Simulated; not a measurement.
The parent structure is CdTe in the zinc blende structure (space group F-43m, No. 216; a = 6.489 Å).

One thing is altered: a negative pressure, −2 GPa.

Levels (PAW): PBEsol (420 eV, without spin-orbit coupling); r2SCAN (500 eV, spin-orbit coupling left out); HSE06 (420 eV, scalar-relativistic without spin-orbit coupling).

One geometry, relaxed with PBEsol, under each level:

Notes on the quantities. hole mass: degenerate bands, along [100].

| level | band gap | lowest conduction level above the VBM at special points | electron mass | hole mass | pressure |
|---|---|---|---|---|---|
| PBEsol | 0.49 eV | Γ 0.49 eV; L 1.68 eV; X 2.61 eV; U 2.85 eV | 0.044 mₑ (at Γ) | 0.045, 0.56, 0.56 mₑ (at Γ) | -2.01 GPa |
| r2SCAN | 1.09 eV | Γ 1.09 eV; L 2.17 eV; X 3.00 eV; U 3.26 eV | 0.086 mₑ (at Γ) | 0.088, 0.57, 0.57 mₑ (at Γ) | -0.92 GPa |
| HSE06 | 1.43 eV | Γ 1.43 eV; L 2.57 eV; X 3.40 eV | – | – | – |

Single points use the geometry relaxed with PBEsol. Their cutoffs differ, which shifts pressures a little. Spin-orbit coupling, missing from the scalar runs, can matter with Te. Load acts through the strain it causes; cell and atoms are relaxed under it. Effective masses come from finite differences of ±0.01 Å⁻¹. No phonon test of stability was made.
